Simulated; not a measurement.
A constructed model of the (110) surface of bcc Fe, ferromagnetic, from a spin-polarised start, a pseudomorphic layer of Mn in the host's stacking (bottom of the slab: a bare face, its two planes held)

The numbers are results of PBE (plane waves to 420 eV, PAW), not measurements.

Set-up: 7 atoms, 12.5 Å thick at the start; mesh 16x16x1; 0.1 eV smearing; dipole correction on; 2 atoms held, the rest relaxed; symmetry of the start imposed; spin-polarised, with the Mn moment started against those of Fe and still opposed to them at the end; orders that need a larger cell were not tried, no spin-orbit, no U. It is one candidate, not shown to be the stable structure of the face.

The work function of the top face is 4.81 eV. The energy released by relaxation, from a start with the Mn layer about 0.45 Å above its relaxed height, comes out as 0.38 eV and the magnetic moment of the cell is 11.76 μB. The cost is very roughly 17 core-minutes.
